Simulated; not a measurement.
Cell of (HfC)9/(NaF)5 rock salt (001) superlattice on NaF, relaxed at this level with a, b, angles of the cell held:

```xyz
28
Lattice="3.3237 0.0000 0.0000 0.0000 3.3237 0.0000 0.0000 0.0000 32.9174" Properties=species:S:1:pos:R:3 pbc="T T T"
Hf     0.0000     0.0000     0.1348
C      1.6619     1.6619     0.0856
Hf     1.6619     1.6619     2.4103
C      0.0000     0.0000     2.3794
Hf     0.0000     0.0000     4.7155
C      1.6619     1.6619     4.7041
Hf     1.6619     1.6619     7.0309
C      0.0000     0.0000     7.0256
Hf     0.0000     0.0000     9.3435
C      1.6619     1.6619     9.3435
Hf     1.6619     1.6619    11.6561
C      0.0000     0.0000    11.6614
Hf     0.0000     0.0000    13.9715
C      1.6619     1.6619    13.9829
Hf     1.6619     1.6619    16.2768
C      0.0000     0.0000    16.3077
Hf     0.0000     0.0000    18.5522
C      1.6619     1.6619    18.6015
Na     1.6619     1.6619    21.1101
F      0.0000     0.0000    21.0644
Na     0.0000     0.0000    23.4474
F      1.6619     1.6619    23.4553
Na     1.6619     1.6619    25.8022
F      0.0000     0.0000    25.8022
Na     0.0000     0.0000    28.1571
F      1.6619     1.6619    28.1491
Na     1.6619     1.6619    30.4944
F      0.0000     0.0000    30.5400
```

All values below come from PBE (plane waves to 420 eV, PAW). Scalar-relativistic, without spin–orbit coupling. Its k-point mesh 11×11×1, Fermi–Dirac width 0.05 eV.

**Question.** Give the plane-averaged electrostatic potential energy of an electron along the normal (the smooth PAW potential), about its mean over the cell.

**Answer.** (z (Å), V (eV)): (0.000, -9.69); (0.439, -6.49); (0.731, -0.43); (1.170, 5.32); (1.463, 4.68); (1.902, -3.21); (2.194, -8.98); (2.633, -8.29); (2.926, -2.42); (3.365, 4.81); (3.657, 5.40); (4.096, -0.53); (4.389, -7.05); (4.828, -9.88); (5.120, -5.19); (5.559, 3.55); (5.852, 5.61); (6.291, 1.90); (6.583, -4.43); (7.022, -10.41); (7.315, -7.67); (7.754, 1.62); (8.046, 5.20); (8.485, 3.71); (8.778, -1.66); (9.217, -9.84); (9.509, -9.44); (9.948, -0.78); (10.241, 4.19); (10.680, 4.94); (11.119, -2.26); (11.411, -8.32); (11.850, -9.14); (12.143, -3.53); (12.582, 4.49); (12.874, 5.55); (13.313, 0.42); (13.606, -6.02); (14.045, -10.24); (14.337, -6.27); (14.776, 2.95); (15.069, 5.52); (15.508, 2.53); (15.800, -3.30); (16.239, -10.17); (16.532, -8.42); (16.971, 0.99); (17.263, 4.99); (17.702, 3.78); (17.995, -1.24); (18.434, -9.21); (18.726, -9.36); (19.165, -0.74); (19.458, 4.73); (19.897, 7.79); (20.189, 7.79); (20.628, 2.46); (20.921, -3.39); (21.360, -1.99); (21.652, 4.29); (22.091, 7.39); (22.530, 7.18); (22.823, 5.26); (23.262, -3.57); (23.554, -4.53); (23.993, 3.73); (24.286, 7.04); (24.725, 7.55); (25.017, 6.85); (25.456, -0.55); (25.749, -4.80); (26.188, 0.32); (26.480, 6.01); (26.919, 7.58); (27.212, 7.32); (27.651, 2.90); (27.943, -3.22); (28.382, -2.94); (28.675, 3.27); (29.114, 7.28); (29.406, 7.49); (29.845, 5.94); (30.138, 0.24); (30.577, -4.42); (30.869, 0.08); (31.308, 7.47); (31.601, 7.95); (32.040, 5.95); (32.332, 1.61); (32.771, -7.97)
